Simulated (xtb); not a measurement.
xtb 6.7.1, GFN2-xTB: Hf(OH)(OMe)(NMe2)2 (C[O][Hf]([OH])([N](C)C)[N](C)C), 26 atoms. The geometry is a generated start, not checked to be a minimum at this level.

```
Quantity                                                                                                       Result
------------------------  -------------------------------------------------------------------------------------------
method                                                                                                       GFN2-xTB
--acc                                                                                                     1 (default)
--etemp (K)                                                                                             300 (default)
detailed input (--input)  none: ANC optimiser, Lindh (1995) Hessian, microcycle=20, maxdispl=1.0, hlow=0.01 (default)
basis functions                                                                                                    62
valence electrons                                                                                                  62
```

```xyz
26

Hf     0.4596     0.1092    -0.0950
O      2.0183     0.4814     0.8760
H      2.6227     0.8957     0.2479
O      0.9926     0.3037    -1.8943
C      0.1145    -0.3236    -2.7725
H     -0.3441     0.4132    -3.4514
H      0.6525    -1.0535    -3.3981
H     -0.6948    -0.8519    -2.2289
N     -0.9954     1.3580     0.4219
C     -1.1868     2.3521    -0.6215
C     -0.6476     2.0245     1.6679
H     -2.0018     3.0411    -0.3525
H     -0.2782     2.9645    -0.7913
H     -1.4636     1.8551    -1.5554
H      0.2426     2.6734     1.5622
H     -1.4793     2.6589     2.0098
H     -0.4485     1.2756     2.4395
N     -0.1650    -1.7426     0.2817
C     -0.4867    -1.8180     1.6994
C      0.9813    -2.5973    -0.0054
H     -0.7647    -2.8450     1.9788
H      0.3705    -1.5180     2.3334
H     -1.3405    -1.1661     1.9032
H      1.8449    -2.3648     0.6483
H      0.7223    -3.6555     0.1497
H      1.2753    -2.4702    -1.0531
```

Charge 0 and multiplicity 1 are set for this test and not shown to be the ground state.

The structure is relaxed from this start with --opt LEVEL for the levels crude, sloppy, loose, lax, normal, tight, vtight, extreme, once each. Up to the end of the extreme run atoms move by at most 0.41 Å along an axis.

**Question.** Which level is enough to come within 1 meV of the tightest end point?

**Answer.** normal: 14 cycles against 44, ending 0.76 meV above.

| level | cycles | energy above the extreme run (meV) | gradient norm (eV/Å) |
|---|---|---|---|
| crude | 1 | 8.9 | 0.13 |
| sloppy | 1 | 8.9 | 0.13 |
| loose | 1 | 8.9 | 0.13 |
| lax | 1 | 8.9 | 0.13 |
| normal | 14 | 0.76 | 0.016 |
| tight | 22 | 0.31 | 0.0050 |
| vtight | 44 | under 0.01 | 0.0023 |
| extreme | 44 | — | 0.0023 |
